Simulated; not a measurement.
A relaxation of the atoms of ScCuO₂ (R-3m, lowered to R3m by the moved Sc atom; 4 atoms in the cell) with the program.

Method: LDA (PW92), default PAW files made with PBE (plane waves).

The change in words: one atom moved by 0.15 angstrom; relax: default → atoms; relax.f_tol: default → 0.2 eV/Å. Reference geometry:
```
CELL_PARAMETERS angstrom
      1.61966     0.93511     5.71802
     -1.61966     0.93511     5.71802
      0.00000    -1.87023     5.71802
ATOMIC_POSITIONS crystal
  Sc 0.50000 0.50000 0.50000
  Cu 0.00000 0.00000 0.00000
  O  0.89317 0.89317 0.89317
  O  0.10683 0.10683 0.10683
```

Reference input (self-consistent single point, DFT, LDA (PW92), plane waves, default PAW files made with PBE): basis.ecutwfc = 420 eV; kpoints.mp_grid.grid = 9 9 9; hamiltonian.xc = lda; hamiltonian.pseudopotentials = {kind: paw} (the program's default PAW files); scf.occupations.method = fermi_dirac; scf.occupations.width = 0.01 eV. This run's input differs from it in these lines:

```diff
@@ -6,3 +6,3 @@
   atoms:
-    - { symbol: Sc, position_ang: [0.00000000, 0.00000000, 8.57703750] }
+    - { symbol: Sc, position_ang: [0.00000000, 0.00000000, 8.72703273] }
     - { symbol: Cu, position_ang: [0.00000000, 0.00000000, 0.00000000] }
@@ -19,2 +19,4 @@
   occupations: { method: fermi_dirac, width: 0.01 }
+relax:
+  f_tol: 0.2
 output:
```

Output (repeated stretches shortened):

```
   [... SCF lines of the steps left out ...]
relax step   1: F+E_penalty+E_count = -9759.71948129 eV  Δ(F+E_penalty+E_count) = +0.000e0 eV  max|allowed force component| = 1.949e0 eV/Å  Δτ_max = 0.0000 Å  (8 SCF iters, dr2 threshold 1.00e-4 eV, accepted)
relax step   2: F+E_penalty+E_count = -9759.84110825 eV  Δ(F+E_penalty+E_count) = -1.216e-1 eV  max|allowed force component| = 8.063e-1 eV/Å  Δτ_max = 0.0668 Å  (7 SCF iters, dr2 threshold 1.00e-4 eV, accepted)
relax step   3: F+E_penalty+E_count = -9759.86536376 eV  Δ(F+E_penalty+E_count) = -2.426e-2 eV  max|allowed force component| = 1.761e-1 eV/Å  Δτ_max = 0.0452 Å  (6 SCF iters, dr2 threshold 4.06e-5 eV, accepted)
relax step   4: F+E_penalty+E_count = -9759.86536431 eV  Δ(F+E_penalty+E_count) = -5.499e-7 eV  max|allowed force component| = 1.759e-1 eV/Å  Δτ_max = 0.0000 Å  (4 SCF iters, accepted)
the relaxation is at rest under the 6 symmetry operations that the run kept from its start: a minimum is not shown …
Stability not checked: this state was not tested for a lower state beside it, because too few of the mixer's solves of this state at the end of the SCF gave a …
Free energy (F): -9759.865364 eV
Internal energy: -9759.865364 eV  (E = F + TS)
E sigma→0 (E₀):  -9759.865364 eV
Fermi energy:    9.879123 eV
--- Forces (eV/Å), atoms counted from 1 ---
  atom   1  Sc     0.00000000     0.00000000    -0.00779843
  atom   2  Cu    -0.00000000    -0.00000000     0.01802715
   [... lines left out ...]
  atoms:
    - { symbol: Sc, position: [0.5022144893524971, 0.5022144893524971, 0.5022144893524971] }
    - { symbol: Cu, position: [0.0021503040508584854, 0.0021503040508584854, 0.002150304050858487] }
    - { symbol: O, position: [0.8958101812854712, 0.8958101812854712, 0.8958101812854713] }
    - { symbol: O, position: [0.10856902520624197, 0.10856902520624197, 0.10856902520624198] }
```

The run converged. 

Summary of the result:
Free energy E − TS (on the zero of these files): -9759.8654 eV
Top of the valence band (on the code's own zero): 8.76 eV
Gap on the k-point mesh: 2.23 eV
Pressure: -10.16 GPa
Largest force (vector length): 0.176 eV/Å
Relaxation steps: 4

The starting cell comes from a database of computed structures (which also holds hypothetical and non-ambient phases and stackings), without a prior relaxation at this level. Its lattice was rescaled by up to half a per cent. For this run, on top of that: one atom moved by 0.15 angstrom. The loose force threshold stopped the relaxation with 0.176 eV/Å left on an oxygen atom, so its end is not a minimum. The Sc atom is back almost midway between the Cu layers, and the arrangement is R-3m again to a close approximation. What is left are nearly equal and opposite forces on the two oxygen atoms, whose distance from the Cu layer isn't relaxed yet. The program's pressure includes its estimate of the finite-basis (Pulay) stress. Without the estimate this run gives -10.80 GPa.

Cost on one core of a shared machine: roughly 40 s.

Keys are those of the program.
